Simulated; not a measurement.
Start of a relaxation of hcp Y (0 0 1) on zinc-blende BN (0 0 1) (film strained to the substrate, started from cuts of the bulks and a machine-learned relaxation; slabs B40N35 and Y12, which can lie off the formulas), prepared with a machine-learned potential:…

```xyz
87
Lattice="3.6248 0.0000 0.0010 5.4373 9.0621 0.0012 0.0073 1.5093 25.5460" Properties=species:S:1:pos:R:3 pbc="T T T"
B      5.4155     9.0569     2.8331
B      1.8221     1.8250     2.8390
B      3.6195     3.5998     2.8768
B      5.4742     5.4314     2.9095
B      7.2568     7.2569     2.8348
B      6.9508     9.3960     1.0819
B      3.9200     1.5346     1.1173
B      5.1657     3.9687     1.2197
B      3.9267     5.1279     1.2405
B      5.5226     7.1092     1.0957
B      5.4346     9.0603     6.4969
B      1.8103     1.8060     6.4956
B      3.6245     3.6199     6.4949
B      5.4427     5.4382     6.4949
B      7.2517     7.2524     6.4940
B      7.2440     9.0627     4.6704
B      3.6278     1.7931     4.6816
B      5.4370     3.6150     4.6976
B      3.6368     5.4415     4.6919
B      5.4415     7.2611     4.6819
B      5.4383     9.0575    10.0996
B      1.8038     1.8231    10.1077
B      3.6221     3.6390    10.1226
B      5.4436     5.4376    10.1335
B      7.2457     7.2306    10.1166
B      7.2480     9.0585     8.3064
B      3.6199     1.8162     8.3045
B      5.4354     3.6293     8.3069
B      3.6282     5.4350     8.3042
B      5.4375     7.2428     8.3061
B      5.7290     9.4045    13.5653
B      1.5273     1.4962    13.5422
B      3.5635     3.5111    13.7426
B      5.7229     5.7791    13.7041
B      6.9463     6.9778    13.6976
B      7.2591     9.0379    11.9158
B      3.5948     1.8134    11.8893
B      1.8081     3.6364    11.9806
B      3.6455     5.4351    11.9700
B      5.4268     7.2660    11.9543
N      2.7176     0.9070     1.8840
N      4.5412     2.7258     1.9159
N      2.7362     4.5331     1.9900
N      4.5588     6.3530     1.9575
N      6.3233     8.1351     1.8609
N      2.7155     0.8967     5.5782
N      4.5286     2.7047     5.5851
N      2.7231     4.5297     5.5834
N      4.5407     6.3501     5.5824
N      6.3437     8.1624     5.5799
N      0.9053     0.8976     3.7299
N      2.7160     2.6999     3.7718
N      4.5376     4.5221     3.7778
N      6.3658     6.3664     3.7681
N      8.1498     8.1582     3.7401
N      2.7142     0.9102     9.2147
N      4.5219     2.7292     9.2186
N      2.7194     4.5378     9.2221
N      4.5342     6.3322     9.2231
N      6.3444     8.1435     9.2149
N      0.9030     0.9043     7.4033
N      2.7146     2.7187     7.3996
N      4.5328     4.5301     7.3968
N      6.3475     6.3428     7.3987
N      8.1557     8.1531     7.4036
N      2.7142     0.9055    12.7959
N      4.5066     2.7322    12.8630
N      2.7410     4.5136    12.9571
N      4.5256     6.3562    12.9127
N      6.3336     8.1629    12.8750
N      0.9032     0.9033    11.0178
N      2.6973     2.7483    11.0386
N      4.5387     4.5338    11.0693
N      6.3448     6.3348    11.0688
N      4.5350     8.1394    11.0192
Y      1.7237     2.1915    15.8308
Y      3.5955     5.1603    15.6397
Y      5.3511     8.0738    15.5469
Y      3.4912     1.1982    18.7437
Y      5.3201     4.2471    18.7541
Y      7.1095     7.2579    18.6392
Y      1.6522     2.1030    21.7044
Y      3.4915     5.1423    21.6681
Y      5.2703     8.1637    21.5689
Y      5.2339    10.3136    24.8045
Y      1.6577     4.1677    24.7045
Y      3.3800     7.3145    24.5432
```

Level of theory: PBE (plane waves to 420 eV, PAW). No spin–orbit coupling; the runs are not spin-polarised. Its k-point mesh 8×3×1, Fermi–Dirac width 0.05 eV.

Held fixed: cell quantities a, b, gamma; free forces relaxed under 0.04 eV/Å.

Question: What does it relax into, and how much energy is released?

Answer: The energy falls by 3.095 eV, and the end has space group P1.

```xyz
87
Lattice="3.6248 -0.0001 -0.0151 5.4370 9.0614 -0.1199 -0.1062 1.2359 25.8379" Properties=species:S:1:pos:R:3 pbc="T T T"
B      5.3680     9.0134     2.8225
B      1.7065     1.7242     2.9171
B      3.5521     3.5569     2.9009
B      5.3439     5.3668     2.8884
B      7.1457     7.1812     2.8454
B      7.3432     8.8255     1.0107
B      3.3496     1.8838     1.1040
B      5.4865     3.4123     1.1457
B      3.5038     5.3631     1.1081
B      5.2132     7.2553     1.1003
B      5.3643     9.0328     6.4566
B      1.7387     1.7825     6.5492
B      3.5518     3.5963     6.5231
B      5.3622     5.4097     6.4968
B      7.1742     7.2215     6.4695
B      7.1708     9.0129     4.6356
B      3.5420     1.7639     4.7288
B      5.3588     3.5723     4.7042
B      3.5420     5.3891     4.6967
B      5.3524     7.2047     4.6643
B      5.3849     9.0640    10.0875
B      1.7552     1.8172    10.1585
B      3.5670     3.6447    10.1317
B      5.3700     5.4576    10.1273
B      7.1889     7.2589    10.1082
B      7.1850     9.0487     8.2628
B      3.5594     1.8015     8.3513
B      5.3712     3.6187     8.3245
B      3.5558     5.4330     8.3165
B      5.3697     7.2408     8.2921
B      5.5986     9.4011    13.7299
B      1.5986     1.7227    13.6220
B      3.7604     3.7782    13.6512
B      5.1988     5.2662    13.7867
B      7.1911     7.2717    13.7494
B      7.2272     9.0820    11.9055
B      3.5634     1.8576    11.9291
B      1.7761     3.6484    11.9296
B      3.5436     5.4724    11.9600
B      5.3809     7.2803    11.9605
N      2.6301     0.8274     2.0159
N      4.4327     2.6330     1.9841
N      2.6263     4.4698     1.9932
N      4.4283     6.2460     1.9659
N      6.2591     8.0868     1.9074
N      2.6419     0.8673     5.6499
N      4.4536     2.6793     5.6231
N      2.6410     4.4920     5.6126
N      4.4515     6.3065     5.5851
N      6.2660     8.1173     5.5565
N      0.8225     0.8471     3.8522
N      2.6322     2.6580     3.8102
N      4.4479     4.4715     3.7997
N      6.2529     6.2871     3.7693
N      8.0730     8.0989     3.7273
N      2.6597     0.8993     9.2727
N      4.4691     2.7202     9.2386
N      2.6533     4.5418     9.2335
N      4.4647     6.3489     9.2144
N      6.2823     8.1517     9.1879
N      0.8376     0.8854     7.4700
N      2.6490     2.6999     7.4415
N      4.4598     4.5148     7.4160
N      6.2716     6.3265     7.3896
N      8.0860     8.1357     7.3625
N      2.6979     0.9787    12.8746
N      4.4904     2.7630    12.7878
N      2.6547     4.5418    12.8673
N      4.4682     6.3785    12.8954
N      6.2982     8.1945    12.8889
N      0.8595     0.9140    11.0904
N      2.6652     2.7437    11.0249
N      4.4700     4.5655    11.0391
N      6.2789     6.3731    11.0374
N      4.4805     8.1648    11.0243
Y      1.5703     1.4098    16.0424
Y      3.4935     4.6907    15.9326
Y      5.4037     7.4820    15.6290
Y      3.4826     0.5830    18.9765
Y      5.3250     3.6395    18.9321
Y      7.1420     6.6755    18.8902
Y      1.6874     1.5840    21.7639
Y      3.4836     4.6449    21.8300
Y      5.3573     7.6360    21.7034
Y      5.3138     9.7840    24.8676
Y      1.6086     3.3802    24.9055
Y      5.1866     6.5538    25.1184
```
